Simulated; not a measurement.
Start of a relaxation of fcc Al (1 1 1) on zinc-blende InP (1 1 0) (film strained to the substrate, started from cuts of the bulks and a machine-learned relaxation), prepared with a machine-learned potential:

```xyz
92
Lattice="7.2995 0.0000 0.0012 -7.2995 10.3230 -0.0044 2.6405 -4.5963 26.8754" Properties=species:S:1:pos:R:3 pbc="T T T"
In    -0.5488     0.7873     3.3264
In    -3.0023     4.2849     3.3829
In    -5.4734     7.7415     3.4029
In     0.6548     4.1931     1.4112
In    -1.9764     7.6529     1.2772
In     3.0210     0.8222     1.4907
In    -5.4626     7.7546     7.5810
In    -0.5827     0.8658     7.5701
In    -3.0213     4.3157     7.5869
In     3.0491     0.8588     5.5429
In     0.6275     4.2855     5.5121
In    -1.7993     7.7504     5.4721
In    -3.0223     4.2877    11.7573
In    -5.4782     7.7378    11.7938
In    -0.5927     0.8696    11.7643
In    -1.8141     7.7563     9.6945
In     3.0667     0.8620     9.7131
In     0.6345     4.3091     9.6971
In    -0.6741     0.8623    15.8492
In    -2.9139     4.1928    15.8595
In     1.7924    -2.6321    16.0091
In     0.6903     4.3037    13.9482
In    -1.8325     7.7332    13.9040
In     3.0835     0.8177    13.9540
P     -1.8377     4.9994     1.2066
P     -4.4983     8.4998     1.0159
P      0.5712     1.5314     1.0544
P      1.8669     5.1632     3.4101
P     -0.6174     8.5404     3.3116
P      4.3299     1.7036     3.4444
P      0.6236     1.7080     5.4443
P     -1.7976     5.1668     5.4805
P     -4.2370     8.6056     5.4754
P      4.2867     1.7347     7.6097
P      1.8461     5.1741     7.5933
P     -0.5960     8.6120     7.5798
P     -4.2496     8.6066     9.6961
P      0.6371     1.7306     9.6787
P     -1.7958     5.1759     9.6864
P      6.6960    -1.7082    11.8120
P      4.2727     1.7109    11.8339
P      1.8540     5.1604    11.8105
P     -1.7435     5.1532    13.8437
P      3.0360    -1.7483    13.9291
P      0.6598     1.7206    13.8828
P      1.9331     5.0464    16.0825
P      6.5785    -1.7803    16.0622
P      4.1003     1.5210    16.3828
Al     1.2718     4.0882    18.1822
Al    -1.3507     5.0184    18.4445
Al    -4.0123     5.9718    18.5488
Al     0.6071     6.9148    18.7397
Al     5.3143    -2.5318    18.0000
Al     2.6950    -1.5732    18.4936
Al     7.2523    -0.6127    18.6622
Al     4.6323     0.3275    18.4473
Al     1.9218     1.2689    18.3572
Al    -0.6748     2.2662    18.6868
Al     3.9153     3.1580    18.6556
Al     3.5380     1.5143    20.8245
Al     0.9504     2.4768    20.8822
Al    -1.8004     3.4526    20.9742
Al     2.8740     4.3918    20.9253
Al     0.2529     5.2275    20.8577
Al    -2.3734     6.2394    20.7938
Al     2.2501    -3.1597    20.9533
Al     6.8408    -2.1806    20.9552
Al     4.2610    -1.3122    20.8019
Al     1.6065    -0.3575    20.8524
Al     6.1719     0.6310    20.9410
Al     5.7699    -0.8946    23.3130
Al     3.1373    -0.0304    23.2005
Al     0.4891     0.8906    23.2023
Al     5.0522     1.8951    23.2915
Al     2.4552     2.8133    23.3016
Al    -0.1941     3.7628    23.2279
Al    -2.9182     4.6900    23.3946
Al     1.7811     5.6565    23.3206
Al     6.4240    -3.7874    23.2093
Al     3.8041    -2.8409    23.2322
Al     1.0748    -1.8719    23.2889
Al     7.9369    -3.4399    25.6692
Al     5.3871    -2.4850    25.5174
Al     2.6867    -1.5722    25.5005
Al     0.0387    -0.6478    26.0635
Al     4.7262     0.3260    25.6869
Al     2.0871     1.2190    25.5357
Al    -0.5525     2.1497    25.4354
Al     4.0553     3.0807    26.0651
Al     1.4665     4.0758    25.6232
Al    -1.2825     4.9583    25.5811
Al    -3.9742     6.0085    25.8234
```

These are PBE (plane waves to 420 eV, PAW) values and carry that method's errors. No spin–orbit coupling; the runs are not spin-polarised. Its k-point mesh 5×3×1, Fermi–Dirac width 0.05 eV.

Held fixed: cell quantities a, b, gamma; free forces relaxed under 0.04 eV/Å.

**Question.** What does it relax into, and how much energy is released?

**Answer.** The energy falls by 1.003 eV, and the end has space group P1.

```xyz
92
Lattice="7.2984 0.0007 0.1247 -7.2974 10.3216 -0.2462 3.0941 -4.9037 27.1025" Properties=species:S:1:pos:R:3 pbc="T T T"
In    -0.3327     0.5085     3.3957
In    -2.8270     3.9561     3.3151
In    -5.2757     7.3820     3.1476
In     0.8840     3.9592     1.2379
In    -1.6111     7.4555     1.1733
In     3.4476     0.5513     1.3440
In    -5.3353     7.4450     7.4116
In    -0.4579     0.5657     7.6092
In    -2.8961     3.9988     7.5314
In     3.2355     0.5303     5.5801
In     0.7852     3.9797     5.4928
In    -1.6662     7.4138     5.4072
In    -2.9592     4.0537    11.7429
In    -5.4065     7.4904    11.6397
In    -0.5589     0.6148    11.8105
In    -1.7217     7.4695     9.6064
In     3.1407     0.5872     9.7904
In     0.7240     4.0349     9.7093
In    -0.6696     0.7183    16.0573
In    -2.9502     4.1567    15.9447
In     1.8991    -2.7048    16.1501
In     0.6972     4.0682    13.9552
In    -1.7784     7.5270    13.8204
In     3.0379     0.6451    14.0097
P     -1.6523     4.7986     1.1674
P     -4.2704     8.1847     0.8468
P      0.9358     1.3266     1.2996
P      2.0338     4.8069     3.3864
P     -0.4144     8.2563     3.3147
P      4.5389     1.3723     3.5143
P      0.8118     1.4017     5.5239
P     -1.6479     4.8363     5.4355
P     -4.0974     8.2722     5.2917
P      4.4071     1.4197     7.6983
P      1.9722     4.8668     7.6049
P     -0.4700     8.3075     7.5100
P     -4.1551     8.3284     9.5394
P      0.7122     1.4546     9.7290
P     -1.7099     4.8895     9.6451
P      6.7601    -1.9630    11.9640
P      4.3080     1.4752    11.9149
P      1.9094     4.9133    11.8310
P     -1.7284     4.9462    13.8372
P      3.0852    -1.9377    13.9975
P      0.5991     1.4927    13.9374
P      1.8462     4.9476    16.1086
P      6.6619    -1.9256    16.2157
P      4.0447     1.5000    16.2434
Al     1.7721     3.9494    18.3695
Al    -0.8861     4.8746    18.5048
Al    -3.5005     5.8589    18.5699
Al     1.1035     6.7129    18.7277
Al     5.8073    -2.6332    18.3834
Al     3.1226    -1.7075    18.6307
Al     7.7621    -0.6939    18.8214
Al     5.0616     0.1796    18.8499
Al     2.5097     1.1253    18.2058
Al    -0.1948     2.0868    18.5687
Al     4.4188     2.9880    18.7825
Al     3.9311     1.4566    21.0563
Al     1.3332     2.3768    20.9525
Al    -1.3388     3.3329    20.9759
Al     3.2879     4.2504    21.0173
Al     0.6814     5.1666    20.9664
Al    -1.9746     6.1223    20.8714
Al     2.6585    -3.2073    21.1051
Al     7.2491    -2.2917    21.1389
Al     4.6590    -1.3667    21.1620
Al     1.9848    -0.4161    21.0032
Al     6.6194     0.5542    21.1170
Al     6.1456    -0.9678    23.5183
Al     3.5118    -0.0497    23.3874
Al     0.8267     0.8772    23.3260
Al     5.4756     1.8553    23.5208
Al     2.8492     2.7786    23.4462
Al     0.2160     3.6590    23.2932
Al    -2.4696     4.6328    23.2122
Al     2.1949     5.5756    23.3722
Al     6.8686    -3.8150    23.5401
Al     4.1890    -2.9368    23.4633
Al     1.4928    -1.9098    23.3253
Al     8.3127    -3.5258    26.0405
Al     5.7341    -2.5655    25.7873
Al     2.9882    -1.6704    25.5883
Al     0.3900    -0.6834    26.1366
Al     5.0162     0.2266    25.8970
Al     2.3912     1.1873    25.6738
Al    -0.2882     2.1056    25.7333
Al     4.3718     3.0565    26.1248
Al     1.7606     4.0082    25.7385
Al    -0.9408     4.9010    25.4993
Al    -3.5923     5.8850    25.9025
```
